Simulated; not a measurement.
The reference is PbTe in the rock salt structure (space group Fm-3m, No. 225; a = 6.442 Å).

It is then changed as follows: the cell is scaled by 1.0228 in all directions, atoms relaxed at fixed cell.

Levels (PAW): PBEsol (420 eV, scalar-relativistic without spin-orbit coupling); PBEsol+SOC (420 eV, with spin-orbit coupling).

The geometry is relaxed with PBEsol.

```
Property           Result
---------------  --------
PBEsol pressure  -2.6 GPa
PBEsol band gap   0.78 eV
```

With PBEsol+SOC at the same geometry, the pressure is nearly the same (-2.6 GPa against -2.7 GPa); the band gap changes from 0.78 eV to zero.

Single points use the geometry relaxed with PBEsol. Differences between runs with and without spin-orbit coupling are approximate. Spin-orbit coupling, missing from the scalar runs, can matter with Pb and Te. The cells carry an imposed strain or load. No phonon test of stability was made. Gaps under 0.05 eV, about the width of the smearing, are given as zero. A zero or small gap of PbTe under isotropic strain +2.28 % can be the functional's error rather than a property of the material.
